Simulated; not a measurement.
Surface energy of the (111) surface of ScAl3 in its 1x1 cell (cut with top plane 3 Al + Sc, bottom plane 3 Al + Sc), outermost plane spacing 2.37 Å in the ideal cut, worked from total energies, which count from the potentials' own zero.

Computed with RPBE, at the PBE geometry (plane waves to 420 eV, PAW).

Set-up: 24 atoms, Al18Sc6, 11.9 Å thick at the start; mesh 8x8x1; 0.1 eV smearing; dipole correction on; single point; on the structure that PBE left under its start's symmetry; no spin, no spin-orbit, no U.

```tsv
quantity	value
slab, Al18Sc6	-22575.3052 eV
bulk cell, Al3Sc, on the slab's in-plane mesh	-3763.2217 eV
area of one face	29.204 Å²
```

Task: What surface energy follows, as the mean over the slab's two faces?

Result: the slab holds N = 6 bulk cells, so E(slab) − N·E(bulk) = 4.025 eV. Divided by 2A = 58.41 Å² this is 68.9 meV/Å², and with 1 eV/Å² = 16.02 J/m², γ = 1.10 J/m².
